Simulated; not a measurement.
InP under load (space group I-4m2), PBEsol with spin-orbit coupling, rigid bands. Condition of this run: biaxial stress xx = yy = 1 GPa (compression positive) (the target of the relaxation). Band gap 0.56 eV, N_c = 3.34e17 cm⁻³ and N_v = 1.12e19 cm⁻³ at 300 K, conductivity masses along y (a = (0.00, 2.91, 2.97) Å; b = (2.91, 0.00, 2.97) Å; c = (2.91, 2.91, 0.00) Å) of 0.0581 mₑ (electrons) and 0.431 mₑ (holes). Take k_BT = 0.02585 eV.

What built-in voltage has an abrupt junction with N_A = 1e16 and N_D = 1e17 cm⁻³, all dopants ionised?

V_bi = E_g/e − (k_BT/e) ln(N_c N_v/(N_A N_D)) = 0.56 − 0.02585 × 8.23 = 0.35 V, for the computed gap.

What thermal injection velocity √(2k_BT/πm) limits a ballistic channel along the direction named?

2.23e7 cm/s for electrons and 8.20e6 cm/s for holes, a ratio of √(m_h/m_e) = 2.72, for dilute carriers.

Find the intrinsic carrier density and the intrinsic Fermi level.

n_i = √(N_c N_v) exp(−E_g/2k_BT) = 1.93e18 × exp(−10.83) = 3.8e13 cm⁻³. The level lies (k_BT/2) ln(N_v/N_c) = 45 meV from mid-gap (positive towards the conduction band). Each 0.1 eV added to the gap lowers n_i by a factor of 6.9.

Rigid bands with the computed gap; masses take one relaxation time for all states.
